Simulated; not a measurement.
Effective masses and thermopower of TlBr under load (space group P4/mmm)

Data:

```
TlBr
1.0
    4.22503     0.00000     0.00000
    0.00000     4.22503     0.00000
    0.00000     0.00000     3.94686
Tl Br
1 1
Cartesian
  0.00000   0.00000   0.00000
  2.11252   2.11252   1.97343
```

Calculation: r2SCAN+D4 with spin-orbit coupling, rigid bands (plane waves, PAW). Condition of this run: biaxial stress xx = yy = -2 GPa (compression positive) (the target of the relaxation). Cell: cell and atoms relaxed with r2SCAN+d4, then loaded as said.

```
Item                                                                                                                                                              Result
---------------------------------------------------------------------------------------------------------------------------------------  -------------------------------
band gap                                                                                                                                                         1.91 eV
electron conductivity mass (300 K, dilute)                                                                                               0.39 (x), 0.39 (y), 0.32 (z) mₑ
hole conductivity mass (300 K, dilute)                                                                                                   0.64 (x), 0.64 (y), 0.78 (z) mₑ
effective density of states N_c (300 K)                                                                                                                      5.7e18 cm⁻³
effective density of states N_v (300 K)                                                                                                                      2.5e19 cm⁻³
density-of-states mass, electrons                                                                                                                                0.37 mₑ
density-of-states mass, holes                                                                                                                                    0.99 mₑ
Seebeck coefficient, n-type 1e19 cm⁻³, 300 K                                                                                                                   -185 μV/K
best n-type power factor at 300 K for τ = 10 fs (best axis; densities from 1e16 to 1e21 cm⁻³ tried, whether or not they can be reached)      4.2 μW/(cm·K²) at 1e20 cm⁻³
Seebeck coefficient, p-type 1e19 cm⁻³, 300 K                                                                                                                    306 μV/K
```

Rigid bands; masses and Seebeck coefficients take one relaxation time τ for all states and one kind of carrier; polarons and phonon drag are left out. Geometry: cell and atoms relaxed with r2SCAN+D4.
